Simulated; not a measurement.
A thermal frame of MoSi2 (C11b type), cell Si36Mo18, with the crystal as the starting point [in the run: it stayed crystalline; mean temperature 302 K (target 300 K); density 6.16 g/cm³], from MD with PBE at 300 K. These are r2SCAN (plane waves, PAW) values and carry that method's errors.

* **plane-wave cutoff**: 500 eV
* **k-points**: 2x2x2 mesh shifted by half a step
* **Fermi-Dirac width**: 0.086 eV
* **spin**: not polarised; no spin-orbit coupling

A check of the k-sampling: on the last frame of the same run a denser mesh moved the PBE forces by 0.044 eV/Å rms, the static pressure by 0.13 GPa and the free energy by 3 meV/atom.

```
CELL_PARAMETERS angstrom
      9.68170     0.00000     0.00000
      0.00000     9.68285     0.00000
      0.00000     0.00000     7.87995
ATOMIC_POSITIONS crystal
  Si 0.17781 0.17064 0.14878
  Si 0.01438 0.00708 0.33235
  Si 0.00903 0.00414 0.64799
  Si 0.17201 0.17306 0.82068
  Mo 0.01245 0.00621 0.97632
  Mo 0.17411 0.17255 0.48394
  Si 0.18302 0.51197 0.15283
  Si 0.01331 0.35182 0.30737
  Si 0.01376 0.34462 0.65160
  Si 0.17142 0.51179 0.81909
  Mo 0.01518 0.34325 0.98319
  Mo 0.18049 0.51000 0.48344
  Si 0.18122 0.84326 0.14424
  Si 0.02223 0.67343 0.31633
  Si 0.01418 0.67681 0.64809
  Si 0.17423 0.85030 0.82699
  Mo 0.01254 0.67450 0.98727
  Mo 0.17264 0.83470 0.49451
  Si 0.50869 0.16793 0.14305
  Si 0.34426 0.00338 0.32904
  Si 0.33543 0.00090 0.65372
  Si 0.51289 0.16463 0.81936
  Mo 0.34862 0.00230 0.98188
  Mo 0.51775 0.17360 0.48370
  Si 0.50392 0.49743 0.15037
  Si 0.34395 0.32356 0.32237
  Si 0.34101 0.34328 0.64863
  Si 0.51155 0.50300 0.82486
  Mo 0.33847 0.33722 0.98673
  Mo 0.51330 0.50691 0.47507
  Si 0.51426 0.83422 0.15760
  Si 0.34305 0.67557 0.32549
  Si 0.34970 0.68159 0.65626
  Si 0.51148 0.84842 0.82441
  Mo 0.33219 0.67390 0.98173
  Mo 0.50610 0.84253 0.48017
  Si 0.86122 0.16834 0.14295
  Si 0.68392 0.01160 0.30880
  Si 0.67721 0.01665 0.64386
  Si 0.84469 0.17947 0.82048
  Mo 0.67798 0.00446 0.98721
  Mo 0.83683 0.17240 0.47613
  Si 0.84877 0.51310 0.14761
  Si 0.66836 0.33878 0.31915
  Si 0.67323 0.34049 0.65255
  Si 0.84842 0.50145 0.82886
  Mo 0.67898 0.33808 0.98863
  Mo 0.84488 0.51176 0.48159
  Si 0.84239 0.84624 0.14332
  Si 0.68189 0.67886 0.32854
  Si 0.67726 0.67820 0.65581
  Si 0.83901 0.83983 0.81745
  Mo 0.67121 0.67033 0.98132
  Mo 0.84027 0.84121 0.47537
```

**Question.** Give the forces on all atoms (eV/Å), the static pressure (no kinetic part).

**Answer.** 
```csv
atom,Fx Fy Fz
Si1,-0.065 0.033 -0.054
Si2,-0.416 -0.234 -0.897
Si3,-0.504 0.241 -0.005
Si4,0.558 0.181 -0.176
Mo5,-0.183 0.488 0.982
Mo6,0.426 -0.069 0.283
Si7,-0.005 -0.436 -0.385
Si8,-0.302 -0.508 1.396
Si9,-0.376 -0.104 -0.964
Si10,0.615 -0.052 0.017
Mo11,-0.509 -0.640 0.015
Mo12,-0.362 -0.902 0.271
Si13,-0.378 -0.251 0.592
Si14,-1.121 0.173 0.289
Si15,-0.673 -0.455 0.100
Si16,0.225 -1.385 -0.717
Mo17,-0.878 0.374 -0.436
Mo18,0.839 1.591 -1.234
Si19,0.301 0.313 0.365
Si20,0.031 0.208 -0.445
Si21,0.617 0.521 -0.509
Si22,-0.260 0.817 0.022
Mo23,-0.959 1.017 0.625
Mo24,-1.962 -0.218 0.178
Si25,0.256 0.748 -0.153
Si26,0.036 1.266 -0.083
Si27,0.401 -0.040 -0.038
Si28,-0.192 0.200 -0.227
Mo29,0.856 -0.171 -0.435
Mo30,-0.726 -0.012 1.535
Si31,-0.269 0.091 -0.850
Si32,0.196 -0.281 -0.303
Si33,-0.342 -0.682 -0.423
Si34,0.144 -0.829 -0.251
Mo35,2.220 0.048 0.435
Mo36,0.562 -0.164 1.020
Si37,-1.242 0.598 0.579
Si38,-0.520 -0.148 0.751
Si39,0.301 -0.968 0.011
Si40,-0.131 -0.334 -0.220
Mo41,0.191 0.275 -0.888
Mo42,1.928 0.688 0.923
Si43,-0.750 -0.146 0.346
Si44,1.045 0.177 -0.181
Si45,0.409 0.298 -0.466
Si46,-0.536 0.617 -0.800
Mo47,-0.226 0.032 -0.692
Mo48,0.408 -0.751 0.480
Si49,0.345 -0.785 0.334
Si50,-0.411 -0.727 -0.830
Si51,-0.080 -0.542 -0.677
Si52,0.223 -0.135 0.077
Mo53,0.631 0.643 0.449
Mo54,0.616 0.326 1.265
```
static pressure (no kinetic part): -3.68 GPa
